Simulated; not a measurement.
The reference is InP in the zinc blende structure (space group F-43m, No. 216; a = 5.907 Å). Axes: x, y, z lie along the cube axes.

Method: r2SCAN, PAW, 500 eV (no spin-orbit coupling).

One change was made to it. Results:

| quantity | base | after |
|---|---|---|
| stress (xx, yy, zz, yz, xz, xy; compression positive) | – | (-1.89, -3.87, -1.89, 0.00, 0.00, 0.00) GPa |
| valence-band top at Γ (three highest levels, from the VBM) | 0.00, 0.00, 0.00 eV | 0.00, 0.00, -0.20 eV |
| valley order (the lowest conduction-band minima on the path, energy above the VBM, named in the base's zone) | Γ 1.03 eV; L along ⟨111⟩ 1.80 eV; X along ⟨100⟩ 2.04 eV | Γ 0.72 eV; L along [1-1-1] 1.60 eV; X along [001] 1.97 eV; X along [010] 2.19 eV |
| energy relative to the base (free energy F) | 0 meV/atom | +13 meV/atom |

Q: Which change produced these results?
A. tensor shear ε_xy = −1.59 %
B. strain tensor (xx, yy, zz, yz, xz, xy) = (+1.98, −1.28, −1.30, +1.11, +0.64, +0.30) %
C. tensor shear ε_yz = −0.50 %
D. uniaxial strain ε_xx = +1.56 %
E. uniaxial strain ε_yy = +4.13 %

A: E, uniaxial strain ε_yy = +4.13 %. For comparison, the valley order in the other runs: tensor shear ε_xy = −1.59 % gives Γ 0.90 eV; L along [111] 1.55 eV; X along [001] 1.83 eV; L along [1-11] 1.83 eV; tensor shear ε_yz = −0.50 % gives Γ 0.99 eV; L along [111] 1.72 eV; L along [1-11] 1.81 eV; X along [100] 2.00 eV; strain tensor (xx, yy, zz, yz, xz, xy) = (+1.98, −1.28, −1.30, +1.11, +0.64, +0.30) % gives Γ 0.91 eV; L along [11-1] 1.54 eV; L along [1-11] 1.60 eV; L along [1-1-1] 1.66 eV; uniaxial strain ε_xx = +1.56 % gives Γ 0.91 eV; L along [1-11] 1.73 eV; X along [001] 2.01 eV; X along [100] 2.10 eV.

Relaxations can't break the symmetry they start with, and stability was not tested. The cell may lie outside the range where this phase exists.
